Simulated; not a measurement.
An input for Ca 15R (hcchc) (a stacking that need not occur in nature):

Input:
```yaml
crystal:
  lattice:
    - [3.910300516, -0.000000027, 0.00000002]
    - [-1.955150232, 3.386419597, 0.000000024]
    - [0.000000239, 0.000000479, 47.891204848]
  atoms:
    - { symbol: Ca, position: [0.0, 0.0, 0.0] }
    - { symbol: Ca, position: [0.6666667, 1.3333333, 0.0666667] }
    - { symbol: Ca, position: [0.3333333, 0.6666667, 0.1333333] }
    - { symbol: Ca, position: [0.0, 0.0, 0.2] }
    - { symbol: Ca, position: [0.3333333, 0.6666667, 0.2666667] }
    - { symbol: Ca, position: [0.6666667, 1.3333333, 0.3333333] }
    - { symbol: Ca, position: [0.3333333, 0.6666667, 0.4] }
    - { symbol: Ca, position: [0.0, 0.0, 0.4666667] }
    - { symbol: Ca, position: [0.6666667, 1.3333333, 0.5333333] }
    - { symbol: Ca, position: [0.0, 0.0, 0.6] }
    - { symbol: Ca, position: [0.3333333, 0.6666667, 0.6666667] }
    - { symbol: Ca, position: [0.0, 0.0, 0.7333333] }
    - { symbol: Ca, position: [0.6666667, 1.3333333, 0.8] }
    - { symbol: Ca, position: [0.3333333, 0.6666667, 0.8666667] }
    - { symbol: Ca, position: [0.6666667, 1.3333333, 0.9333333] }
basis:
  ecutwfc: 420
  ecutrho_ratio: 4
  xc_grid: 2
kpoints:
  mp_grid: { grid: [27, 27, 3] }
hamiltonian:
  xc: pbe
  dispersion: none
  pseudopotentials: { kind: paw }
scf:
  n_extra_bands: 25
  occupations: { method: fermi_dirac, width: 0.1 }
output:
  forces: true
  stress: true
relax:
  f_tol: 0.01
  max_steps: 60
  cell: { stress_tol: 0.03 }
```

Level of theory: PBE (plane waves to 420 eV, PAW). No spin–orbit coupling. Its k-point mesh 27×27×3, Fermi–Dirac width 0.1 eV.

Problem. Write the closing report of this run, without the band table and long remarks, to eight decimals at most.

Solution. 
```
SCF converged after 5 iterations
Free energy (F): -27253.187390 eV
Harris-Foulkes:  -27253.187390 eV  (|F-HF|=3.27e-11)
Internal energy: -27252.551906 eV  (E = F + TS)
E sigma→0 (E₀):  -27252.869648 eV
Entropy (-TS):   -0.635484 eV (-42.366 meV/atom)
Fermi energy:    4.940444 eV
--- Per-component energies (eV) ---
  E_band       = -2630.592578
  E_kinetic    = 4133.005695
  E_local      = -12744.045395  (includes V_loc(G=0)·N_el)
  E_nonlocal   = 954.896795
  E_hartree    = 4266.509646
  E_xc         = -2038.192051
  E_vxc        = -2540.457848  (∫ρ·V_xc dr)
  E_paw        = -12873.636900  (= ΣΔE_a)
  E_vpaw       = -967.010734  (= ΣTr[D̂ρ^β])
  E_aug_tail   = -0.000092  (compensation charges beyond the density's cutoff)
  E_ewald      = -8951.089605
  E_smearing   = -0.635484  (= −TS)
  E_closure    = 0.000000  (closes the sum)
  Σ components = -27253.187390   (vs F -27253.187390, Δ=0.00e0)
--- Forces (eV/Å), atoms counted from 1 ---
  atom   1  Ca    0.00000000    0.00000000     0.00014974
  atom   2  Ca    0.00000000    0.00000000     0.00021422
  atom   3  Ca     0.00000000     0.00000000    -0.00021422
  atom   4  Ca     0.00000000     0.00000000    -0.00014974
  atom   5  Ca     0.00000000     0.00000000     0.00000000
  atom   6  Ca    0.00000000    0.00000000     0.00014974
  atom   7  Ca    0.00000000    0.00000000     0.00021422
  atom   8  Ca     0.00000000     0.00000000    -0.00021422
  atom   9  Ca     0.00000000     0.00000000    -0.00014974
  atom  10  Ca     0.00000000     0.00000000     0.00000000
  atom  11  Ca    0.00000000    0.00000000     0.00014974
  atom  12  Ca    0.00000000    0.00000000     0.00021422
  atom  13  Ca     0.00000000     0.00000000    -0.00021422
  atom  14  Ca     0.00000000     0.00000000    -0.00014974
  atom  15  Ca    0.00000000     0.00000000     0.00000000
  max |Σ_I F_I| component: 1.40e-17 eV/Å
--- Stress (GPa, compression-positive) ---
       -0.000029      0.000000       0.000000
       0.000000      -0.000029       0.000000
        0.000000       0.000000      -0.001066
  P = ⅓ Tr σ = -0.0004 GPa (-0.004 kbar)
--- Relaxed structure (3 steps of the walk, 3 accepted, 1 SCFs on fresh bases) ---
  F+E_penalty+E_count = -27253.18739039 eV   max|allowed force component| = 2.142e-4 eV/Å   (the final SCF, on the basis selected at the relaxed cell)
  cell:  # Å, volume = 634.7419 Å³
    - [3.90757893, -2.84912630e-8, 0.0]
    - [-1.95378944, 3.38406263, 0.0]
    - [-2.98131273e-9, 0.0, 48.00108051]
  atoms:
    - { symbol: Ca, position: [0.0, 0.0, 4.20741106e-5] }
    - { symbol: Ca, position: [0.66666667, 1.33333333, 0.06674146] }
    - { symbol: Ca, position: [0.33333333, 0.66666667, 0.13325854] }
    - { symbol: Ca, position: [0.0, 0.0, 0.19995793] }
    - { symbol: Ca, position: [0.33333333, 0.66666667, 0.26666667] }
    - { symbol: Ca, position: [0.66666667, 1.33333333, 0.33337541] }
    - { symbol: Ca, position: [0.33333333, 0.66666667, 0.40007479] }
    - { symbol: Ca, position: [0.0, 0.0, 0.46659187] }
    - { symbol: Ca, position: [0.66666667, 1.33333333, 0.53329126] }
    - { symbol: Ca, position: [0.0, 0.0, 0.60000000] }
    - { symbol: Ca, position: [0.33333333, 0.66666667, 0.66670874] }
    - { symbol: Ca, position: [0.0, 0.0, 0.73340813] }
    - { symbol: Ca, position: [0.66666667, 1.33333333, 0.79992521] }
    - { symbol: Ca, position: [0.33333333, 0.66666667, 0.86662459] }
    - { symbol: Ca, position: [0.66666667, 1.33333333, 0.93333333] }
```

Cost: about 30 core-minutes (a rough figure).
